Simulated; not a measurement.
## Response to strain in LiCl

Take LiCl in the rock salt structure (space group Fm-3m, No. 225) as the base.

```xyz
2
Lattice="0.0000 2.5321 2.5321 2.5321 0.0000 2.5321 2.5321 2.5321 0.0000" Properties=species:S:1:pos:R:3 pbc="T T T"
Li     0.0000     0.0000     0.0000
Cl     2.5321     2.5321     2.5321
```

Cartesian axes are those of the cell as printed.

Strains are applied to the cell and any free atomic positions relax.

Method: PBEsol (PAW, no SOC).

Candidates:
(a) tensor shear ε_xy = +1.43 %
(b) tensor shear ε_xy = +0.29 %
(c) tensor shear ε_xy = +1.14 %
(d) tensor shear ε_xy = +2.00 %
(e) tensor shear ε_xy = +1.71 %

Base values:

The band gap is 6.35 eV.

### Question
Order them by band gap, lowest first.

### Answer
(d) tensor shear ε_xy = +2.00 % (6.21 eV), (e) tensor shear ε_xy = +1.71 % (6.23 eV), (a) tensor shear ε_xy = +1.43 % (6.25 eV), (c) tensor shear ε_xy = +1.14 % (6.27 eV), (b) tensor shear ε_xy = +0.29 % (6.33 eV)

Gaps are Kohn–Sham eigenvalue differences; semilocal functionals usually give less than the measured gap. No phonon test of stability was made.
